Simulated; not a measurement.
## Effort and miss along a sweep of kpoints.mp_grid.grid: SiRu (P2_13, 8 atoms in the cell)

Cell: a = 4.6987 Å, b = 4.6987 Å, c = 4.6987 Å, α = 90.00°, β = 90.00°, γ = 90.00°.

Computed with LDA (PW92), default PAW files made with PBE (plane waves).

Base settings: kpoints.mp_grid.grid = 5 5 5; kpoints.mp_grid.shift = 0.5 0.5 0.5; hamiltonian.xc = lda; hamiltonian.pseudopotentials = {kind: paw} (the program's default PAW files); scf.occupations.method = gaussian; scf.occupations.width = 0.0147 Ry.

Misses are taken against the tightest run, 17 17 17, which need not be fully converged itself. The energy is the free energy per atom.

The count of work is k-points × plane waves × bands × iterations; it is no time, and leaves out set-up, grids and terms that scale otherwise. Core times come from one kind of shared machine and are given to one figure; runs under 30 s give none.

The starting cell was generated: these elements placed on a structure prototype, without a prior relaxation; it need not be a known phase or ordering of this composition. Spin polarisation is off. In the base run, with a pressure of about -8 GPa the cell is away from its equilibrium volume at this level. The program's pressure includes its estimate of the finite-basis (Pulay) stress.

```
kpoints.mp_grid.grid  energy less reference (meV/atom)  pressure less reference (GPa)  largest difference in the force on any atom (eV/Å)  count of work / reference  core time / reference (rough)
--------------------  --------------------------------  -----------------------------  --------------------------------------------------  -------------------------  -----------------------------
1 1 1                                          -388.98                          -2.03                                               0.669                     0.0047                              –
2 2 2                                            -9.28                          -0.51                                               0.120                     0.0040                              –
3 3 3                                             3.53                          -0.03                                               0.020                      0.016                              –
4 4 4                                             1.08                           0.03                                               0.005                      0.016                              –
5 5 5                                            -0.02                           0.00                                               0.003                      0.044                              –
6 6 6                                            -0.05                           0.00                                               0.001                      0.044                              –
7 7 7                                            -0.03                           0.00                                               0.001                      0.096                              –
8 8 8                                            -0.01                           0.00                                               0.000                      0.096                              –
9 9 9                                             0.00                           0.00                                               0.000                       0.18                              –
11 11 11                                          0.00                           0.00                                               0.000                       0.31                            0.4
14 14 14                                          0.00                           0.00                                               0.000                       0.48                            0.4
17 17 17                                          0.00                           0.00                                               0.000                        1.0                              1
```

Coarsest setting among those run that, with all tighter ones, holds the energy within 2 meV/atom of the reference: 4 4 4, off by 1.1 meV/atom; it needs 0.016 of the reference's count of work.

Coarsest setting among those run that, with all tighter ones, holds the energy within 0.5 meV/atom of the reference: 5 5 5, off by 0.02 meV/atom; it needs 0.044 of the reference's count of work.

The step from 3 3 3 to 6 6 6: it takes the miss in the energy from 3.5 to 0.05 meV/atom, for 2.8 times the count of work.

Keys are those of the program.
